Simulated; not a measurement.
**What uniaxial strain ε_yy = +1.74 % does to InP**

Consider InP in the zinc blende structure (space group F-43m, No. 216; a = 5.9594 Å). Axes: x, y, z lie along the cube axes.

The change: the cell is stretched by 1.74 % along y with no lateral relaxation; the atoms relax in the strained cell.

Calculations: unnamed code, PBE, PAW, cutoff 420 eV, no spin-orbit coupling. Settings: 10×10×10 k-points, 0.05 eV Fermi–Dirac smearing.

```tsv
quantity	base	changed	shift
volume per atom	26.46 Å³	26.92 Å³	+0.46 Å³
space group	F-43m (No. 216)	I-4m2 (No. 119)	–
shortest interatomic distance	2.580 Å	2.596 Å	+0.0151 Å
energy relative to the base (free energy F)	0 meV/atom	+2.1 meV/atom	+2.1 meV/atom
pressure (mean of the normal stresses, compression positive)	0.00 GPa	-0.99 GPa	-0.99 GPa
band gap	0.44 eV	0.32 eV	-0.12 eV
gap character	direct at Γ	direct at Γ	–
electron mass	0.037 mₑ (at Γ)	0.033 mₑ along y, 0.028 mₑ across (at Γ)	–
valence-band top at Γ (three highest levels, from the VBM)	0.00, 0.00, 0.00 eV	0.00, 0.00, -0.08 eV	–
valley order (the lowest conduction-band minima on the path, energy above the VBM, named in the base's zone)	Γ 0.44 eV; L along ⟨111⟩ 1.38 eV; X along ⟨100⟩ 1.85 eV	Γ 0.32 eV; L along [1-1-1] 1.31 eV	–
stress (xx, yy, zz, yz, xz, xy; compression positive)	–	(-0.74, -1.48, -0.74, 0.00, 0.00, 0.00) GPa	–
```

Final structure:

```
InP
1.0
    0.00000     3.03153     2.97968
    2.97968     0.00000     2.97968
    2.97968     3.03153     0.00000
P In
1 1
Direct
  0.25000   0.25000   0.25000
  0.00000   0.00000   0.00000
```

Masses are band curvatures over ±0.01 Å⁻¹ around the edge. No phonon test of stability was made. k-point labels follow each cell's own Brillouin zone.
